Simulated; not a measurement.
AlAs under load (space group I-4m2), PBE with spin-orbit coupling, rigid bands. Condition of this run: biaxial stress in (001) of -2.4 GPa (compression positive) (the target of the relaxation). Band gap 1.15 eV, N_c = 7.07e18 cm⁻³ and N_v = 5.66e18 cm⁻³ at 300 K, conductivity masses along x (a = (0.00, 2.91, 2.77) Å; b = (2.91, 0.00, 2.77) Å; c = (2.91, 2.91, 0.00) Å) of 0.283 mₑ (electrons) and 0.543 mₑ (holes). Take k_BT = 0.02585 eV.

Problem. A film of it is 5 nm thick, with its normal along the direction named. Estimate the confinement energies in an infinite well.

Solution. ħ²π²/(2m t²) = 0.376 eV·nm²/(m/mₑ × t²) gives 53.1 meV for electrons and 27.7 meV for holes, so the gap would widen to about 1.23 eV. Finite barriers and nonparabolic bands lower this, and with several valleys or bands the heaviest mass along the normal sets the lowest level, not this average.

Problem. Find the intrinsic carrier density and the intrinsic Fermi level.

Solution. n_i = √(N_c N_v) exp(−E_g/2k_BT) = 6.33e18 × exp(−22.24) = 1.4e9 cm⁻³. The level lies (k_BT/2) ln(N_v/N_c) = -3 meV from mid-gap (positive towards the conduction band). Each 0.1 eV added to the gap lowers n_i by a factor of 6.9.

Problem. What thermal injection velocity √(2k_BT/πm) limits a ballistic channel along the direction named?

Solution. 1.01e7 cm/s for electrons and 7.30e6 cm/s for holes, a ratio of √(m_h/m_e) = 1.39, for dilute carriers.

Rigid bands with the computed gap; masses take one relaxation time for all states. Geometry: cell and atoms relaxed with PBEsol.
